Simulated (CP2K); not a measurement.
A short convergence ladder for CrBrO (Pmm2, 6 atoms in the cell)

```xyz
6
Lattice="3.3694 0.0000 0.0000 0.0000 3.9685 0.0000 0.0000 0.0000 8.9136" Properties=species:S:1:pos:R:3 pbc="T T T"
Cr     0.0000     0.0000     5.3494
Cr     1.6847     1.9843     3.6142
Br     0.0000     1.9843     1.7320
Br     1.6847     0.0000     7.1816
O      1.6847     0.0000     4.0496
O      0.0000     1.9843     4.8640
```
Moments meant for the start (each program seeds them in its own way; μB, in the order of the atoms Cr Cr Br Br O O): 3.0 3.0 0.0 0.0 0.0 0.0.

Base method: PBEsol, GPW, DZVP-MOLOPT-SR-GTH basis, GTH-PBE potentials (GTH_POTENTIALS) (CP2K 2026.2).

Base settings: UKS = T; CUTOFF = 600 Ry; REL_CUTOFF = 60 Ry; SMEAR/METHOD = FERMI_DIRAC; ELECTRONIC_TEMPERATURE = 232.09 K; KPOINTS/SCHEME = MONKHORST-PACK 3 3 2; GAMMA_CENTERED = T; XC_FUNCTIONAL = PBE:PBESOL; Cr/BASIS_SET = DZVP-MOLOPT-SR-GTH-q14; Cr/POTENTIAL = GTH-PBE-q14.

Core times come from one kind of shared machine, to one figure; runs under 30 s give none.

**The width of Fermi-Dirac smearing**

The mesh stays at the base's, so the ladder's end is converged at best in this setting alone.

Only quantities that move along the ladder and can be compared are tabulated; pressure and forces are left out.

The magnetic state is not the same in all runs: at the widest smearing the net moment is gone, so that row's energies also hold the loss of the ferromagnetic state.

```csv
ELECTRONIC_TEMPERATURE,free energy less the last step's (meV/atom),energy extrapolated to zero width less the last step's (meV/atom),net moment (μB/atom),core time / last (rough)
11604.5 K,-947.16,185.26,0.000,2
5802.26 K,-135.92,63.44,0.939,2
2320.9 K,-6.74,4.64,1.000,1
1160.45 K,0.00,0.00,1.000,1
```

Widest ELECTRONIC_TEMPERATURE that holds the energy extrapolated to zero width within 2 meV/atom: not settled: the last two steps still differ by 4.6 meV/atom, over half the tolerance, so the ladder does not show it.

Widest ELECTRONIC_TEMPERATURE that holds the net moment within 0.05 μB/atom of the last step, with all finer ones: 2320.9 K; the step before is off by 0.061 μB/atom.

Widest ELECTRONIC_TEMPERATURE that holds the free energy within 5 meV/atom: not settled: the last two steps still differ by 6.7 meV/atom, over half the tolerance, so the ladder does not show it.

On the base run: the starting cell comes from a database of computed structures (which also holds hypothetical and non-ambient phases and stackings), without a prior relaxation at this level. Its lattice was rescaled by up to half a per cent. One atom was moved a little off its site on purpose. The magnetic order is the one reached from the typed start; others were not searched systematically. Values carry the incompleteness of an atom-centred basis. The potentials were made for another functional than the one used. In the base run, with a pressure of about -7 GPa the cell is away from its equilibrium volume at this level. In the base run, forces exceed 1 eV/Å.
